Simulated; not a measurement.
Take NiSi (space group Pnma, No. 62; a = 5.190 Å, b = 3.350 Å, c = 5.624 Å; non-magnetic) as the base. Axes: x, y, z lie along a, b, c of the conventional cell.

Level of theory: PBE (plane waves to 420 eV, PAW, no SOC), earlier PAW set.

Strains are applied to the cell and any free atomic positions relax; under biaxial strain the out-of-plane vector relaxes too.

One change was made to it. Results:

```json
[
 {"quantity": "pressure (mean of the normal stresses, compression positive)", "base": "0.0 GPa", "after": "-4.4 GPa"},
 {"quantity": "band gap", "base": "zero", "after": "zero"}
]
```

Task: Which change produced these results?
A) biaxial strain −0.94 %, plane normal [001], relaxed out of plane
B) uniaxial strain ε_xx = +1.03 %
C) strain tensor (xx, yy, zz, yz, xz, xy) = (+2.05, +0.88, +0.00, +0.53, +0.69, +1.54) %

Result: C, strain tensor (xx, yy, zz, yz, xz, xy) = (+2.05, +0.88, +0.00, +0.53, +0.69, +1.54) %. For comparison, the pressure in the other runs: uniaxial strain ε_xx = +1.03 % gives -1.7 GPa; biaxial strain −0.94 %, plane normal [001], relaxed out of plane gives 1.9 GPa.

Without a gap, meshes like the base's 9×14×8 leave anisotropic stresses uncertain by several tenths of a GPa, and small strain energies with them. Stability against distortions was not tested. Seeded moments were not kept for the base. The final runs are not spin-polarised.

The program is a code for electronic structure.
